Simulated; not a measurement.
# Amorphous Si, 512 atoms, melt quenched at 10 K/ps, density 0.99 of the crystal's

Prepared with EDIP (Si.edip) (LAMMPS): melt at 3000 K, cooled from 1700 to 500 K at 10 K/ps at fixed volume, minimised. Geometry as solved with PBE, support functions at accuracy medium on the grid of 420 eV (unnamed code).

Geometry partly relaxed: the largest remaining force component is 0.507 eV/Å.

```xyz
512
Lattice="21.95 0.00 0.00 0.00 21.95 0.00 0.00 0.00 21.95" Properties=species:S:1:pos:R:3 pbc="T T T"
Si     2.87     1.68     1.52
Si     8.78    21.89     4.75
Si    20.54    13.17    18.40
Si    14.27    21.07     7.99
Si    13.09    21.91     9.96
Si     3.23    21.53     2.56
Si     5.55     6.03    11.56
Si     7.95    13.23     1.32
Si    12.90    12.37    11.60
Si    12.69     1.57     5.37
Si    17.01    16.81    14.07
Si    15.14    17.91    14.93
Si    12.71    17.43     0.92
Si     1.06    20.69    12.54
Si    16.08    10.12    13.41
Si    18.10     1.66    18.69
Si    10.93    14.73    17.58
Si    19.74    20.23    12.94
Si    10.03    14.58    19.80
Si     4.72    14.67     4.57
Si    14.43    21.88    11.87
Si    10.38     6.25     1.29
Si    15.67     7.65    21.29
Si    14.02     6.42    19.80
Si    10.16    20.28    19.74
Si     5.40     5.54    20.57
Si     3.56    17.11     7.26
Si     2.58     0.92     6.16
Si    -0.02     0.31    10.98
Si     3.80    19.06    11.85
Si     5.09    15.33     0.31
Si    22.10     5.58     3.18
Si     4.29    16.95    20.72
Si    12.29    12.75    17.49
Si     2.63    14.33    14.72
Si    18.51     6.30    13.72
Si    18.84    21.32     1.58
Si     5.01     3.28    20.40
Si     6.25     0.09    21.25
Si    19.02    13.43     9.54
Si     5.04    10.45     9.32
Si     4.45    10.87    18.22
Si     4.33     5.50    13.51
Si    11.68     5.12    16.37
Si     4.36    19.95    18.02
Si     9.51    17.84     2.91
Si     3.15    18.12    13.90
Si     6.42    16.27     4.49
Si    11.05     3.08    10.71
Si    12.95     7.02    16.03
Si     1.36    12.76    21.45
Si     0.83    10.60     4.47
Si     2.84     4.85    15.74
Si    10.78     2.66     2.85
Si    15.26    14.28    19.53
Si    20.11     8.64     2.35
Si     2.48    14.35    18.47
Si    10.31    12.79     1.17
Si     0.27     9.68     2.38
Si    16.58     2.93    17.32
Si    16.85    19.99     1.66
Si     5.75    18.03    10.83
Si     4.80     6.67    18.67
Si    17.53    21.47    18.03
Si    17.25    15.15     9.86
Si    18.97    11.30     5.41
Si     7.63    20.82     0.82
Si     2.15    19.07     7.23
Si    19.34     3.44     0.67
Si    20.20     2.00    11.14
Si     4.15     2.95     3.03
Si     7.91     2.04    14.00
Si     4.15    12.52    14.60
Si     1.58    21.70     4.33
Si     8.51    18.27    15.83
Si    16.80    11.49    20.60
Si     2.19    14.03    10.16
Si     5.36     2.08    18.41
Si    21.50    11.00     8.17
Si    17.75    10.39     0.40
Si    11.22     6.49    12.89
Si    11.39     8.94    10.44
Si     0.58    16.74    11.90
Si     9.94    12.42     5.42
Si    12.79     0.83    13.50
Si    19.13    21.81    14.66
Si     3.43    11.88    22.00
Si    21.48    17.91    15.12
Si    18.95    13.65     2.90
Si    10.09    14.49    13.62
Si     5.11    21.61     8.94
Si    19.62    20.54    17.58
Si    11.92    13.93     7.91
Si    15.79     2.38     7.52
Si     6.40    14.51    18.07
Si     6.86    17.28     7.69
Si     3.96    15.26    11.32
Si    14.65    12.96    17.70
Si     3.67     5.28     3.06
Si    10.05     6.50     5.61
Si     3.23    21.49    16.60
Si    10.84     1.20    20.96
Si    18.20     5.24     6.53
Si    17.19    19.39    10.13
Si     6.94     7.62    18.32
Si     3.04    12.62     2.27
Si     7.22    17.28     2.50
Si     3.19     5.24     5.38
Si    15.89    17.05    21.41
Si     9.13    16.34    21.23
Si    15.57    13.72     8.97
Si     2.66    15.77    16.58
Si     9.77     8.62     6.60
Si     6.38    13.01    14.45
Si     3.69    20.95     7.12
Si     0.36     6.33    11.33
Si     4.21     6.41     9.64
Si     8.22     9.00    11.04
Si    10.04     1.73    17.31
Si     2.22     8.86     5.55
Si     2.52    16.02    13.06
Si     0.87    14.65     5.07
Si     6.75    10.26    21.01
Si    15.30     4.58    18.51
Si    13.79    18.69    13.24
Si     1.82     7.87    14.76
Si    11.90    16.83    17.18
Si     6.36     3.37    16.77
Si    14.29    14.65    13.94
Si     1.20    19.45    14.60
Si    15.59    11.75     5.52
Si    10.74    21.33     6.40
Si     1.96    11.96    11.34
Si    12.94    10.13    22.32
Si     1.10     6.48    20.23
Si     2.12    16.14    19.97
Si    11.65    18.00    19.20
Si    14.36    19.68    20.39
Si     9.93    19.11     6.75
Si    11.21     6.89     3.49
Si    12.09    12.72     4.44
Si     5.49     2.14    11.51
Si     0.69     1.81     7.23
Si    13.13    18.02     5.54
Si    20.26     2.18    17.33
Si     9.36     2.31     4.77
Si    11.67    11.29    19.32
Si    11.23    10.71    11.95
Si    12.95     4.10    18.14
Si    16.56     6.53     1.36
Si     7.65     6.61    14.19
Si     0.95     7.19     8.20
Si    19.61    14.55    20.12
Si     8.63     3.76    17.58
Si    21.00    20.90     9.30
Si    -0.09    15.06    10.25
Si    19.32    17.63    10.89
Si     6.69    20.03     9.93
Si    14.43    11.11    20.71
Si    20.65    19.89     0.91
Si     1.52    18.19     2.81
Si    15.59     7.99     5.25
Si    18.35     6.96    11.43
Si     5.22    14.00     8.86
Si    12.91     7.86    18.27
Si     6.08     4.01    10.32
Si    11.67     1.33     7.46
Si    19.98     0.71    20.11
Si    10.98    17.19     9.88
Si    16.14     8.33    16.09
Si    20.35     9.48     9.65
Si     9.79    17.86    11.85
Si     4.75     9.28    12.63
Si    12.42     1.87    17.65
Si    14.03    19.73     4.09
Si    11.27     9.64     8.16
Si    13.39     8.68     7.67
Si    14.81    20.67     0.54
Si     8.34     3.84    19.92
Si    17.88    17.27     6.88
Si    10.50    15.81     8.00
Si    11.52     6.72    21.12
Si    16.61    20.63     8.07
Si     7.58    18.15    18.06
Si    16.50     6.57    17.68
Si    17.16    15.23     5.79
Si     5.76     4.92     8.13
Si    19.08     4.08     2.91
Si    12.29    21.25     4.67
Si    21.12    10.03    13.06
Si     3.66    10.70    15.99
Si    18.43     9.39    11.13
Si     6.03    14.13    12.40
Si    17.58     4.83    16.43
Si    15.07    16.58    19.08
Si    11.24    20.79     1.90
Si     0.98    20.75    16.57
Si     0.54     1.32     1.27
Si    18.48     9.92     3.54
Si    16.77     1.77    20.73
Si    10.98     9.27     3.23
Si    20.66     2.83    13.33
Si    20.88    14.56     6.36
Si     1.91    15.96     2.05
Si    13.80    13.35    21.24
Si     4.01     8.67    14.78
Si     3.87     0.73    10.64
Si     6.68    20.33    17.73
Si    13.38     7.82    22.09
Si     3.50    11.21     7.61
Si     3.12     1.59    17.66
Si     4.46     9.76    21.55
Si     4.35     7.51     5.20
Si    16.37     2.81    13.60
Si    14.26     4.38    12.08
Si    17.47    15.45    16.01
Si     8.29    15.43     7.30
Si     7.75    11.00    14.44
Si     1.96     2.67    12.96
Si    20.62    17.92    12.88
Si    19.74     3.65     7.32
Si    19.78    20.47     5.56
Si    14.24     6.02     1.53
Si    21.78    11.42     0.73
Si     1.88     5.95     1.70
Si    20.96     0.18    16.23
Si    19.54    18.67    16.19
Si    14.15     9.80     5.71
Si     4.46    11.02     3.18
Si    10.16    20.05     3.88
Si    21.23     3.45     3.89
Si     4.07    11.61    12.42
Si     1.31    10.99    16.07
Si     1.78     1.82    10.75
Si     7.08    16.85    14.52
Si    15.25     8.69     9.25
Si     2.97     2.72    21.32
Si     5.55    12.43    10.66
Si     1.22     8.66    21.20
Si     9.30     0.48    19.22
Si     9.71     5.97    17.34
Si    15.77     1.56    15.56
Si     9.38    14.13    15.85
Si    16.86    17.31     9.01
Si     8.44     2.34     8.47
Si    19.04    20.67    10.73
Si    13.34     6.16     7.51
Si     4.52    13.22    18.76
Si    10.91    21.40    13.88
Si     6.16     9.29     5.58
Si     9.84     7.18    11.03
Si     0.46    18.97     9.02
Si     2.60     7.38    18.62
Si    18.99     1.50     6.79
Si    11.79    11.75    15.37
Si     6.57     1.10     7.68
Si    13.23    19.56     1.88
Si    21.13    14.26    16.35
Si     5.22    18.21    14.97
Si     4.29     3.15    13.33
Si    15.19    11.66    11.89
Si     3.09    13.51     8.01
Si    20.35     8.23    16.37
Si    21.08    18.24     2.70
Si     9.87     9.72    19.47
Si    10.64    10.40     1.15
Si    11.40    14.23     2.78
Si    16.59    20.00    19.68
Si     0.50     7.29     4.83
Si    20.95    17.05     9.11
Si    17.89     1.21     4.68
Si    21.05    13.30     2.00
Si     3.90    14.78     2.35
Si     1.86     9.81    10.30
Si    12.73     2.17     9.36
Si     8.37     7.26     0.62
Si     7.37     3.59     4.76
Si    11.08     5.16     7.36
Si     5.29    20.16     5.53
Si    18.57     2.09    14.11
Si     7.64     1.12    11.87
Si     0.97     3.36     9.18
Si    15.57    12.19     2.98
Si    20.84    14.87     0.22
Si     1.88     1.40    19.66
Si     4.32    17.62    17.13
Si    17.45     0.89     8.37
Si     1.61     9.71     7.93
Si    14.77    13.96     1.43
Si     7.88    19.42     7.90
Si     1.92     5.61     9.68
Si     8.05     4.61     9.05
Si     4.26    20.73    20.39
Si     1.59     2.94    16.36
Si    10.80    21.16    10.11
Si    12.30     3.07    12.73
Si    19.44     8.80    22.08
Si     9.31     0.55    15.31
Si     9.89    20.03     0.14
Si    11.43    13.07    20.96
Si     8.89     9.44    21.67
Si    21.11    13.42     8.42
Si     1.04    12.80     3.56
Si    14.95     2.11     3.06
Si     4.70    11.07     5.57
Si    13.55     0.84    15.82
Si     5.15     7.12     2.73
Si     8.33    14.67    11.93
Si    13.49    20.53    16.64
Si    14.68     0.72    21.19
Si    16.34    18.99     3.93
Si    13.23    14.25     5.86
Si    20.98    10.38     5.99
Si    19.67    18.33    21.30
Si    20.25    16.84     6.82
Si     9.30    18.08    19.60
Si    15.45    10.64    17.19
Si    16.40    16.49     3.93
Si     0.00    12.21    12.71
Si     8.56     4.34    13.55
Si     5.50     6.83    15.22
Si     3.80     2.86     5.39
Si    16.57    18.27    18.16
Si    16.98    21.48    15.73
Si     4.95    13.35    21.06
Si    16.00     1.73    11.47
Si    21.63     3.22     0.06
Si     0.68    21.06     0.33
Si    18.59    14.13    13.02
Si    21.26     6.06    17.04
Si     0.63    19.74    18.75
Si    21.92     3.80    17.93
Si     0.39    16.33    16.60
Si    10.37     3.46    21.00
Si    10.96    16.64    13.47
Si    20.80    22.03     7.21
Si    19.37    11.10    17.74
Si    17.31    10.82     6.88
Si    20.92     9.45    18.58
Si     4.96    16.42     9.20
Si    17.17     7.93     3.57
Si     6.92     2.45    21.33
Si    18.99     6.99    20.63
Si     5.84     3.05     6.54
Si    12.78    10.46     3.99
Si     1.25    19.30     4.99
Si    14.27     8.67    13.20
Si    18.49    17.07    17.53
Si     7.37     3.86     1.19
Si    13.61    17.52    20.71
Si     7.54     8.48     7.29
Si     5.71     2.06    14.86
Si     7.90    20.59    15.73
Si     5.35    20.78     3.24
Si     7.46    20.74    12.09
Si    13.20    16.48    12.81
Si    18.88     6.79     4.88
Si     7.52     9.74     3.75
Si     7.84     5.98     4.87
Si    13.40    18.93     7.75
Si    12.20    19.68    14.83
Si    17.34    13.81    20.56
Si    15.07    19.57    11.38
Si    12.33     4.59    20.41
Si    14.00    16.09     4.46
Si    -0.11    15.42     3.08
Si     4.28    18.98     0.00
Si    14.64     5.88     5.57
Si    16.25     4.13     5.88
Si    14.88     6.91    14.67
Si     6.07    19.18     1.61
Si     4.92     5.22    16.84
Si    20.20     5.98    10.19
Si    10.37    17.75     0.72
Si     9.52    10.15     4.83
Si     0.34    17.32    18.78
Si    13.67    10.08    18.70
Si     1.53     4.65    21.72
Si     6.22    12.91     5.18
Si    20.59     3.73     9.54
Si     2.94    15.04     6.17
Si    16.50     6.70     9.93
Si    19.42     3.60    15.68
Si    14.20    16.67    16.77
Si    12.81     6.03    11.05
Si     0.47     1.70    14.57
Si     7.49     7.49     2.97
Si     6.21    20.29    14.19
Si     1.91    21.09    20.26
Si    20.62     5.31    14.60
Si    17.89     5.17    21.75
Si    17.21     8.00    19.44
Si     8.14    13.28    19.26
Si    11.58     1.06     1.30
Si    19.86    16.75     1.32
Si    12.58    20.33    18.91
Si     6.70     7.92    12.38
Si    17.23    12.01     8.89
Si    20.50    20.33    19.72
Si     9.44    11.76    15.90
Si    14.34    10.35     2.25
Si    18.12     0.95    10.64
Si     1.12     5.68     6.39
Si     5.79    16.72    18.75
Si    16.51     5.12    14.32
Si    10.97    17.08     5.99
Si    17.29    10.31    18.67
Si    20.52     8.06     5.96
Si     7.25     0.22     2.83
Si    21.14     9.90    20.97
Si    13.82     1.98     1.00
Si    17.76    11.74     2.27
Si    19.99    16.81    19.44
Si    12.89     3.27     3.76
Si    15.74    22.11     4.31
Si    18.62    11.60    15.46
Si    14.89     3.02     9.67
Si     1.02    10.61    18.35
Si    16.79     8.56     7.20
Si    17.55    19.54     6.04
Si     1.59     6.61    16.67
Si     0.79    12.79    19.15
Si    16.03     4.02    20.76
Si     7.99     5.32    11.36
Si    13.25     5.63     3.68
Si     7.61    16.95    12.11
Si    13.12    16.26    10.48
Si     8.62    11.22    18.10
Si    21.75     3.70     6.15
Si    10.94     4.46    14.10
Si     6.72    11.87     3.04
Si     7.15    14.79    15.79
Si     6.46     2.53     2.87
Si    20.45     7.53     8.33
Si    16.44    10.41    10.34
Si    21.96     8.76    11.26
Si    11.23    19.22     8.69
Si    21.71     1.11     3.45
Si     9.81    20.23    12.09
Si    12.77     0.65    19.68
Si    13.34    13.96     9.81
Si    17.94    15.68     2.23
Si    13.59     8.25    10.97
Si    19.93     6.32     2.86
Si    17.00     3.21     3.80
Si     7.03    13.44     7.44
Si    20.96     7.01    19.22
Si    20.97    18.50     5.12
Si    10.66     7.51    19.01
Si    14.60     5.34     9.51
Si    17.82    16.05    11.97
Si     3.40    21.33    12.52
Si    13.24    15.55     2.27
Si    12.24    13.37    13.67
Si     9.75     4.02     1.24
Si    16.61    15.04     0.45
Si    10.16    15.87     4.06
Si    10.78     5.34     9.77
Si     0.05     9.31    15.05
Si     8.84    10.94    12.28
Si     0.41     4.63    13.09
Si    10.81    17.87    15.43
Si    16.08     9.03     1.30
Si     2.11     6.20    13.18
Si     1.22    15.14    21.89
Si     7.22     8.96    16.14
Si     1.56    18.79    11.11
Si     4.14     9.03     1.83
Si    16.20    13.29    13.28
Si    17.42    18.84    21.58
Si    20.33    13.55    11.53
Si    14.55    17.92     9.53
Si     6.95     0.28    19.05
Si     6.23     5.96     0.75
Si    15.40    13.85     6.62
Si     6.63     9.99    18.60
Si     1.92     8.32     1.46
Si    11.29     8.01    14.68
Si    14.62     0.74     6.31
Si    16.27    11.64    15.15
Si     7.31     9.91     9.05
Si    10.15     2.95     6.90
Si    14.02     4.15     0.07
Si     8.40    14.70     5.07
Si     2.82     9.55    19.53
Si    19.08    13.93    15.26
Si     7.74     6.16    20.31
Si    18.06     6.87     8.16
Si     4.53    21.89    14.59
Si     6.28     6.66     6.59
Si    18.51    18.59    14.09
Si     3.91     8.72    10.49
Si     7.97    12.61    10.82
Si     9.17     7.63    15.71
Si     8.44    11.95     8.61
Si     2.41    19.74     1.31
Si    18.67     1.22    22.04
Si    18.34     8.28    15.05
Si    21.69     2.36    19.82
Si     7.23    21.18     6.40
Si     7.40    15.57     0.84
Si     7.09    12.53    21.22
Si    10.62    11.94     7.65
Si     9.48     1.32    10.29
Si    12.31     9.92    13.93
Si    15.70    19.61    16.35
Si    18.75    10.05    13.50
Si    18.96    13.70     5.24
Si    19.63    21.96     3.69
Si     5.39    17.83     5.92
Si    15.19    14.66    16.16
Si     0.66    13.00    14.95
```
